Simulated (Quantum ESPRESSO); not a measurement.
# Quantum ESPRESSO run on YCu2 (Imma, 6 atoms in the cell): self-consistent single point

Method of the run: LDA (PZ), PSlibrary PAW (LDA) pseudopotentials (plane waves; Quantum ESPRESSO 7.5).

The input file:

```fortran
&CONTROL
   calculation = 'scf'
   prefix = 'ycu2'
   outdir = './tmp'
   pseudo_dir = './'
   verbosity = 'high'
   tprnfor = .true.
   tstress = .true.
/
&SYSTEM
   ibrav = 11
   A = 4.359846000
   B = 6.916562000
   C = 7.362492000
   nat = 6
   ntyp = 2
   ecutwfc = 55
   ecutrho = 385
   occupations = 'smearing'
   smearing = 'methfessel-paxton'
   degauss = 0.0147
/
&ELECTRONS
   conv_thr = 1.0e-11
/
ATOMIC_SPECIES
Y     88.9058  Y.pz-spn-kjpaw_psl.1.0.0.UPF
Cu    63.5460  Cu.pz-dn-kjpaw_psl.1.0.0.UPF
ATOMIC_POSITIONS {alat}
Y     0.000000000   -0.396605866    0.919128140
Y    -0.500000000   -0.396605866   -0.074775840
Cu    0.000000000   -0.709274067    0.278349179
Cu   -0.500000000   -0.083937666    0.566003121
Cu    0.000000000   -0.083937666    0.278349179
Cu   -0.500000000   -0.709274067    0.566003121
K_POINTS {automatic}
5 5 5  0 0 0
```

Output, abridged:

```
     file Y.pz-spn-kjpaw_psl.1.0.0.UPF: wavefunction(s)  4S 4P renormalized
     file Cu.pz-dn-kjpaw_psl.1.0.0.UPF: wavefunction(s)  4S 3D renormalized
     G-vector sticks info
     --------------------
     sticks:   dense  smooth     PW     G-vecs:    dense   smooth      PW
     Sum        2407    1383    403                95647    41313    6535

     bravais-lattice index     =           11
     lattice parameter (alat)  =       8.2389  a.u.
     unit-cell volume          =     749.1225 (a.u.)^3
     number of atoms/cell      =            6
     number of atomic types    =            2
     number of electrons       =        66.00
     number of Kohn-Sham states=           40
     kinetic-energy cutoff     =      55.0000  Ry
     charge density cutoff     =     385.0000  Ry
     scf convergence threshold =      1.0E-11
     mixing beta               =       0.7000
     number of iterations used =            8  plain     mixing
     Exchange-correlation= SLA  PZ   NOGX NOGC
                           (   1   1   0   0   0   0   0)

     crystal axes: (cart. coord. in units of alat)
               a(1) = (   0.500000   0.793212   0.844352 )
               a(2) = (  -0.500000   0.793212   0.844352 )
               a(3) = (  -0.500000  -0.793212   0.844352 )

     reciprocal axes: (cart. coord. in units 2 pi/alat)
               b(1) = (  1.000000  0.000000  0.592170 )
               b(2) = ( -1.000000  0.630349  0.000000 )
               b(3) = (  0.000000 -0.630349  0.592170 )

     ./Y.pz-spn-kjpaw_psl.1.0.0.UPF
     Pseudo is Projector augmented-wave + core cor, Zval = 11.0
     Shape of augmentation charge: PSQ
     Using radial grid of 1223 points,  6 beta functions with:
     Q(r) pseudized with 0 coefficients

     ./Cu.pz-dn-kjpaw_psl.1.0.0.UPF
     Pseudo is Projector augmented-wave + core cor, Zval = 11.0
     Shape of augmentation charge: PSQ
   [... lines left out ...]
         6        Cu     tau(   6) = (  -0.5000000  -0.7092741   0.5660031  )

   Crystallographic axes

     site n.     atom                  positions (cryst. coord.)
         1        Y      tau(   1) = (  0.5442800 -0.2500000  0.7942800  )
         2        Y      tau(   2) = ( -0.5442800  0.2500000  0.2057200  )
         3        Cu     tau(   3) = (  0.1648300 -0.4470900  0.6119200  )
         4        Cu     tau(   4) = ( -0.1648300  0.4470900  0.3880800  )
         5        Cu     tau(   5) = (  0.1648300 -0.0529100  0.2177400  )
         6        Cu     tau(   6) = ( -0.1648300  0.0529100  0.7822600  )

     number of k points=    27  Methfessel-Paxton smearing, width (Ry)=  0.0147
                       cart. coord. in units 2pi/alat
        k(    1) = (   0.0000000   0.0000000   0.0000000), wk =   0.0160000
        k(    2) = (   0.0000000  -0.1260697   0.1184340), wk =   0.0640000
        k(    3) = (   0.0000000  -0.2521395   0.2368680), wk =   0.0640000
   [... 24 lines left out ...]

     Dense  grid:    95647 G-vectors     FFT dimensions: (  72,  72,  72)

     Smooth grid:    41313 G-vectors     FFT dimensions: (  50,  50,  50)

     Initial potential from superposition of free atoms

     starting charge      65.9925, renormalised to      66.0000
     Self-consistent Calculation

     iteration #  1     ecut=    55.00 Ry     beta= 0.70
     Davidson diagonalization with overlap

---- Real-time Memory Report at c_bands before calling an iterative solver
           361 MiB given to the printing process from OS
           165 MiB allocation reported by mallinfo(arena+hblkhd)
------------------
     ethr =  1.00E-02,  avg # of iterations =  2.0

     Threshold (ethr) on eigenvalues was too large:
     Diagonalizing with lowered threshold

     Davidson diagonalization with overlap

---- Real-time Memory Report at c_bands before calling an iterative solver
           460 MiB given to the printing process from OS
           189 MiB allocation reported by mallinfo(arena+hblkhd)
------------------
     ethr =  3.63E-04,  avg # of iterations =  2.1

     total energy              =   -1381.65680629 Ry
     estimated scf accuracy    <       0.30842814 Ry

     iteration #  2     ecut=    55.00 Ry     beta= 0.70
     Davidson diagonalization with overlap

   [... lines left out ...]
------------------
     ethr =  4.67E-04,  avg # of iterations =  2.1

     total energy              =   -1381.82741648 Ry
     estimated scf accuracy    <       0.00468553 Ry

   [... 8 blocks of this kind left out ...]

     iteration # 12     ecut=    55.00 Ry     beta= 0.70
     Davidson diagonalization with overlap

---- Real-time Memory Report at c_bands before calling an iterative solver
           479 MiB given to the printing process from OS
           202 MiB allocation reported by mallinfo(arena+hblkhd)
------------------
     ethr =  4.70E-13,  avg # of iterations =  5.0

     total energy              =   -1381.83292766 Ry
     estimated scf accuracy    <          1.9E-10 Ry

     iteration # 13     ecut=    55.00 Ry     beta= 0.70
     Davidson diagonalization with overlap

---- Real-time Memory Report at c_bands before calling an iterative solver
           480 MiB given to the printing process from OS
           202 MiB allocation reported by mallinfo(arena+hblkhd)
------------------
     ethr =  2.85E-13,  avg # of iterations =  2.0
     End of self-consistent calculation

          k = 0.0000 0.0000 0.0000 (  5183 PWs)   bands (ev):

   -31.8574 -31.8152 -12.0699 -11.9427 -11.8594 -11.8419 -11.8296 -11.7364
     3.5442   6.4080   6.9879   7.0786   7.1909   7.1986   7.3256   7.5181
     7.5185   7.5370   7.6450   7.6509   7.6727   7.6831   7.8777   7.9475
     8.1239   8.2527   8.2533   8.4864   8.5341   8.9907   9.8088  10.3539
    10.4580  10.7045  10.7746  11.1770  11.7906  13.7962  14.3932  14.7169

     occupation numbers
     1.0000   1.0000   1.0000   1.0000   1.0000   1.0000   1.0000   1.0000
     1.0000   1.0000   1.0000   1.0000   1.0000   1.0000   1.0000   1.0000
     1.0000   1.0000   1.0000   1.0000   1.0000   1.0000   1.0000   1.0000
     1.0000   1.0000   1.0000   1.0000   1.0000   1.0000   1.0000   1.0060
     1.0247   0.7643   0.4840  -0.0072  -0.0000  -0.0000  -0.0000  -0.0000

          k = 0.0000-0.1261 0.1184 (  5167 PWs)   bands (ev):

   -31.8537 -31.8188 -12.0429 -11.9477 -11.8685 -11.8328 -11.8286 -11.7665
     3.8236   6.2712   6.9666   7.1452   7.1452   7.1969   7.3513   7.3724
     7.4259   7.4842   7.6424   7.6484   7.7215   7.7544   7.8746   7.8997
     8.0899   8.2310   8.2919   8.4076   8.4767   8.7023   9.5769  10.5215
    10.5308  11.0782  11.1103  11.4189  11.7763  13.7977  13.8230  14.6183

     occupation numbers
     1.0000   1.0000   1.0000   1.0000   1.0000   1.0000   1.0000   1.0000
     1.0000   1.0000   1.0000   1.0000   1.0000   1.0000   1.0000   1.0000
     1.0000   1.0000   1.0000   1.0000   1.0000   1.0000   1.0000   1.0000
     1.0000   1.0000   1.0000   1.0000   1.0000   1.0000   1.0000   1.0354
     1.0354  -0.0260  -0.0187  -0.0000  -0.0000  -0.0000  -0.0000  -0.0000

   [... 25 blocks of this kind left out ...]

     the Fermi energy is    10.7708 ev

!    total energy              =   -1381.83292766 Ry
     estimated scf accuracy    <          2.7E-12 Ry
     smearing contrib. (-TS)   =       0.00055148 Ry
     internal energy E=F+TS    =   -1381.83347914 Ry

     The total energy is F=E-TS. E is the sum of the following terms:
     one-electron contribution =    -203.51195590 Ry
   [... lines left out ...]
     ewald contribution        =    -412.75841676 Ry
     one-center paw contrib.   =    -728.20381262 Ry
      -> PAW hartree energy AE =     476.58149347 Ry
      -> PAW hartree energy PS =    -473.03358350 Ry
      -> PAW xc energy AE      =    -938.43932294 Ry
      -> PAW xc energy PS      =     206.68760035 Ry
      -> total E_H with PAW    =     176.88039850 Ry
      -> total E_XC with PAW   =    -942.44350498 Ry

     convergence has been achieved in  13 iterations

     Forces acting on atoms (cartesian axes, Ry/au):

     atom    1 type  1   force =    -0.00000000    0.00000000   -0.00517125
     atom    2 type  1   force =    -0.00000000    0.00000000    0.00517125
     atom    3 type  2   force =     0.00000000    0.00067276    0.00144457
     atom    4 type  2   force =     0.00000000   -0.00067276   -0.00144457
     atom    5 type  2   force =     0.00000000   -0.00067276    0.00144457
     atom    6 type  2   force =    -0.00000000    0.00067276   -0.00144457

     Total force =     0.007978     Total SCF correction =     0.000001

          total   stress  (Ry/bohr**3)                   (kbar)     P=      -98.62
  -0.00075724   0.00000000  -0.00000000         -111.39        0.00       -0.00
   0.00000000  -0.00057475   0.00000000            0.00      -84.55        0.00
  -0.00000000   0.00000000  -0.00067926           -0.00        0.00      -99.92

   JOB DONE.
```

The run converged in 13 iterations.

The starting cell comes from a database of computed structures (which also holds hypothetical and non-ambient phases and stackings), without a prior relaxation at this level. Its lattice was rescaled by a random factor within 2.5 % of one. Spin polarisation is off. With a pressure of about -10 GPa the cell is away from its equilibrium volume at this level.

Cost on one core of a shared machine: roughly 3 min.
